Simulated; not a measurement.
A computed series for CsPbBr3: response to strain

The parent structure is CsPbBr$_{3}$ in the cubic perovskite structure (space group Pm-3m, No. 221; a = 5.8721 Å). Axes: x, y, z lie along the cube axes.

Strains are applied to the cell and any free atomic positions relax.

Levels (PAW): PBEsol (420 eV, no spin-orbit coupling); r2SCAN (500 eV, spin-orbit coupling left out); HSE06 (420 eV, spin-orbit coupling left out).

Band gaps by level, all at the geometries relaxed with PBEsol:

```tsv
case	PBEsol	r2SCAN	HSE06
base	1.43 eV	1.89 eV	2.11 eV
isotropic strain −4.86 %	0.68 eV	?	?
uniaxial strain ε_xx = +4.18 %	1.41 eV	1.87 eV	2.11 eV
tensor shear ε_yz = +0.86 %	1.40 eV	?	?
```

### Question
Some entries are withheld; estimate them.

### Answer

- isotropic strain −4.86 %, r2SCAN: 1.09 eV
- isotropic strain −4.86 %, HSE06: 1.25 eV
- tensor shear ε_yz = +0.86 %, r2SCAN: 1.86 eV
- tensor shear ε_yz = +0.86 %, HSE06: 2.08 eV

Single points use the geometry relaxed with PBEsol. HSE06 gaps are upper bounds (no full band path). With Pb present, leaving out spin-orbit coupling can change the band edges. No phonon test of stability was made. Many cubic perovskites are stable only at high temperature; tilts and polar distortions were not tested. This is not the structure that CsPbBr3 has at room temperature and ambient pressure.
